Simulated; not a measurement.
Li3Bi (Fm-3m, No. 225, 4 atoms in the cell; start mp-23222) was calculated with r²SCAN0 (PAW).

Numerical settings: plane-wave cutoff 520 eV, 6×6×6 k mesh, Fermi–Dirac smearing 0.01 eV, scalar-relativistic PAW data made under PBE.

Cell (relaxed with PBEsol):

```yaml
crystal:
  lattice:
    - [0.00000, 3.32637, 3.32637]
    - [3.32637, 0.00000, 3.32637]
    - [3.32637, 3.32637, 0.00000]
  atoms:
    - { symbol: Li, position: [0.75000, 0.75000, 0.75000] }
    - { symbol: Li, position: [0.25000, 0.25000, 0.25000] }
    - { symbol: Li, position: [0.50000, 0.50000, 0.50000] }
    - { symbol: Bi, position: [0.00000, 0.00000, 0.00000] }
```

Question: What does this level give for the band gap and smallest direct gap on the k points sampled?

Answer: 
- band gap: 1.66 eV
- smallest direct gap on the k points sampled: 2.61 eV

Spin–orbit coupling is not included; with these elements it can move the gap by several tenths of an eV or more.

Cost on a shared machine: roughly 3 core-minutes.

A start named mp-… is a Materials Project structure, which need not be a measured phase.
